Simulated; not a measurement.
Start of a relaxation of In(P,As,Sb) alloy cell In8As2P3Sb3 (zinc blende start), prepared with a machine-learned potential:

```
CELL_PARAMETERS angstrom
      0.00391     6.26569     6.26761
      6.26608     0.00545     6.26608
      6.26761     6.26569     0.00391
ATOMIC_POSITIONS crystal
  In 0.01863 0.01631 0.97636
  In 0.00680 0.99029 0.50680
  In 0.98980 0.50098 0.98428
  In 0.02041 0.48142 0.52041
  In 0.49586 0.98348 0.99586
  In 0.47636 0.01631 0.51863
  In 0.50950 0.51176 0.00950
  In 0.48428 0.50098 0.48980
  As 0.12390 0.12741 0.12940
  P  0.12107 0.12478 0.62107
  Sb 0.11728 0.62300 0.12737
  P  0.12480 0.62867 0.62480
  Sb 0.62514 0.11880 0.12514
  As 0.62940 0.12741 0.62390
  P  0.62941 0.62541 0.12941
  Sb 0.62737 0.62300 0.61728
```

Level of theory: PBE (plane waves to 420 eV, PAW). Scalar-relativistic, without spin–orbit coupling. Its k-point mesh 4×4×4, Fermi–Dirac width 0.01 eV.

Held fixed: nothing of the cell; free forces relaxed under 0.03 eV/Å.

**Question.** What does it relax into, and how much energy is released?

**Answer.** The energy falls by 0.232 eV, and the end has space group Cm, which the start had and the run cannot lower.

```
CELL_PARAMETERS angstrom
      0.00918     6.28292     6.27916
      6.27557     0.01277     6.27557
      6.27916     6.28292     0.00918
ATOMIC_POSITIONS crystal
  In 0.01171 0.01159 0.98352
  In 0.00324 0.99467 0.50324
  In 0.99322 0.50007 0.99054
  In 0.01335 0.48712 0.51335
  In 0.49748 0.98927 0.99748
  In 0.48352 0.01159 0.51171
  In 0.50758 0.50765 0.00758
  In 0.49054 0.50007 0.49322
  As 0.12484 0.12523 0.12464
  P  0.12401 0.12509 0.62401
  Sb 0.12417 0.62468 0.12543
  P  0.12502 0.62426 0.62502
  Sb 0.62494 0.12374 0.12494
  As 0.62464 0.12523 0.62484
  P  0.62630 0.62506 0.12630
  Sb 0.62543 0.62468 0.62417
```
